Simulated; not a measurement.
Consider a periodic stack without vacuum, monoclinic HfO2 (0 0 1) on wurtzite ZnO (1 0 0) (film strained to the substrate, started from cuts of the bulks and a machine-learned relaxation; slabs Zn30O30 and Hf20O44, which can lie off the formulas): substrate slab Zn30O30, film Hf20O44, surface cells [[0, -1], [3, -1]] and [[0, -1], [2, -1]], film strained by -4.7 and +1.6 %, outermost planes OZn/OZn and O/O as cut, which need not be the usual terminations and can put a slab off its formula. Its start:

```xyz
124
Lattice="5.2938 0.0000 0.0199 5.2938 9.8385 0.0428 1.4359 3.0755 29.3848" Properties=species:S:1:pos:R:3 pbc="T T T"
Zn     2.8463     5.0125     1.8794
Zn     8.2028     8.3405     1.8453
Zn     2.8855     1.6747     1.7083
Zn     5.5606     6.7241     0.9014
Zn     5.5754     9.9329     0.7006
Zn     5.5120     3.3308     0.8016
O      6.1563     5.0047     1.7713
O      6.2060     8.3651     1.8470
O      6.1842     1.6861     1.7959
O      8.9404     6.6448     1.2558
O      8.9218     9.9077     0.9752
O      3.6004     3.3966     1.1534
Zn     2.7872     3.3135     4.6474
Zn     8.0873     6.6523     4.6918
Zn     8.0841     9.9294     4.7023
Zn     5.4429     4.9901     3.6599
Zn     5.4634     8.3041     3.6858
Zn     5.4549     1.6948     3.6294
O      6.0672     3.3426     4.6485
O      6.0723     6.6339     4.6626
O      6.0774     9.9254     4.7049
O      3.4446     4.9889     3.8135
O      8.7589     8.2937     3.8136
O      3.4533     1.6986     3.7204
Zn     2.7429     1.6815     7.5545
Zn     2.7423     4.9665     7.5091
Zn     8.0382     8.2732     7.5765
Zn     5.4005     3.3221     6.5255
Zn     5.4044     6.6222     6.5460
Zn     5.4044     9.9033     6.5721
O      6.0239     1.7003     7.5348
O      6.0225     4.9656     7.5007
O      6.0251     8.2565     7.5365
O      3.3859     3.3148     6.5836
O      8.6836     6.6291     6.6250
O      8.6880     9.9029     6.6250
Zn     7.9966     9.8789    10.5777
Zn     2.7211     3.2836    10.3526
Zn     7.9954     6.6372    10.3536
Zn     5.3776     1.6810     9.4410
Zn     5.3737     4.9396     9.4037
Zn     5.3745     8.2637     9.4428
O      6.0049     9.8870    10.3860
O      6.0165     3.3248    10.3606
O      6.0020     6.5877    10.3059
O      3.3637     1.6364     9.4572
O      3.3546     4.9573     9.4250
O      8.6528     8.2960     9.4845
Zn     7.9863     8.1598    13.4048
Zn     2.7501     1.7480    13.3786
Zn     2.6270     4.9530    12.8154
Zn     5.3550     9.8773    12.3393
Zn     5.4101     3.3064    12.3541
Zn     5.3601     6.5739    12.2527
O      6.1114     8.2130    12.8802
O      6.1236     1.6413    13.0042
O      6.0629     4.9804    13.0762
O      8.6532     9.8714    12.5130
O      3.4143     3.2955    12.2526
O      8.6760     6.6234    12.2539
Hf     6.3848    11.2716    16.3293
Hf     6.4220     6.3987    16.2893
Hf     3.7845     3.4412    16.5971
Hf     9.1305     8.4162    16.6390
O      7.9031    10.0149    16.9779
O      2.6730     5.1336    16.8335
O      5.3406     4.6833    16.0317
O      5.2724     9.6450    15.8976
O      4.8676     1.9521    17.6706
O      4.9043     6.8985    17.6473
O      2.1146     2.4816    17.8949
O      7.4220     7.3822    17.9354
O      2.6070     2.3798    15.2338
O      7.8127     7.5721    15.2689
O      5.1775     2.6975    15.1392
O      5.0851     7.4755    15.0762
Hf     6.3548    10.4112    21.5939
Hf     6.3556     5.4853    21.5560
Hf     5.8955     3.0734    19.3260
Hf     5.9123     7.9910    19.3476
Hf     3.7160     2.6687    21.9628
Hf     9.0039     7.5971    22.0020
Hf     8.5455    10.7794    18.9045
Hf     3.2684     5.8554    18.8446
O      7.9046     9.3015    22.2947
O      2.5409     4.3243    22.2997
O      4.3817     4.1842    18.5729
O      9.7097     9.1281    18.6211
O      5.2202     3.8114    21.2233
O      5.2640     8.6991    21.2852
O      7.0207     9.6829    19.6518
O      7.0231     4.7666    19.6066
O     10.1175    11.0056    22.9936
O      4.8494     6.0896    22.9310
O      7.3578    11.5244    23.2920
O      7.3821     6.5839    23.2515
O      7.4978    11.9136    20.6053
O      7.5018     6.9878    20.5964
O     10.0441    11.3956    20.3382
O      4.7395     6.4839    20.2741
Hf     6.3351     9.6118    26.9012
Hf     6.4638     4.6157    27.0825
Hf    11.1517    12.1511    24.7395
Hf     5.8739     7.1928    24.6632
Hf     8.9332    11.6771    27.3346
Hf     3.6923     6.6974    27.1673
Hf     8.5130    10.0104    24.2410
Hf     3.2080     5.0628    24.2020
O      7.9881     8.4788    27.4560
O      2.3265     3.2485    28.1041
O      4.4053     3.4270    23.8733
O      4.3168     8.2984    23.9516
O      5.0867     3.1094    26.6273
O      5.2827     7.9128    26.6500
O      6.9559     8.9053    24.9162
O      7.1240     3.8633    25.1404
O     10.3348    10.5406    28.2160
O      4.9696     5.4612    28.1630
O      7.6396    10.3188    28.5099
O      7.5563     5.9181    28.4411
O      7.4832    11.1180    25.9493
O      7.4430     6.1410    25.8780
O     10.0156    10.6283    25.6355
O      4.6792     5.7062    25.5406
```

The start was prepared with a machine-learned potential, and the result is one local minimum, with the in-plane cell held and forces under 0.04 eV/Å; the film can end far from its bulk form.

Method: PBE (plane waves to 420 eV, PAW). No spin–orbit coupling; the runs are not spin-polarised; PBE gaps are too small against experiment. Its k-point mesh 5×3×1, Fermi–Dirac width 0.05 eV.

Problem. Predict the relaxed interface.

Solution. The interface area is 52.1 Å², the period is 29.15 Å and the heights between the nearest atoms of the two slabs at the two interfaces comes out as 1.41 and 1.66 Å. The O–Zn contacts across the interfaces within 1.22 times the sum of covalent radii is 5, mean 1.97 Å, the Hf–Zn contacts across the interfaces within 1.22 times the sum of covalent radii is 5, mean 3.43 Å and the Hf–O contacts across the interfaces within 1.22 times the sum of covalent radii is 1, mean 2.46 Å.
